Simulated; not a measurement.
Ta₂Si (model structure, started from the Fe2P type, P-62m, No. 189, 9 atoms in the cell): properties by level of theory

```json
[
 {"level (code)": "PBE", "lattice parameter a (Å)": "7.081", "lattice parameter c (Å)": "3.405", "formation enthalpy (eV/atom)": "-0.435"},
 {"level (code)": "PBEsol", "lattice parameter a (Å)": "7.023", "lattice parameter c (Å)": "3.367", "formation enthalpy (eV/atom)": "-0.480"},
 {"level (code)": "PBE-D3(BJ)", "lattice parameter a (Å)": "7.019", "lattice parameter c (Å)": "3.364", "formation enthalpy (eV/atom)": "-0.499"}
]
```

The program's density-functional and Hartree–Fock values are scalar-relativistic unless marked +SOC, with PAW data made under PBE.

The computed numbers hold no vibrational or temperature effects.

A model structure was made by putting elements into a prototype or built by hand; it is no filed structure, need not be a known phase, and can be a saddle point held by its symmetry.

The program is a quantum-chemistry and plane-wave code.
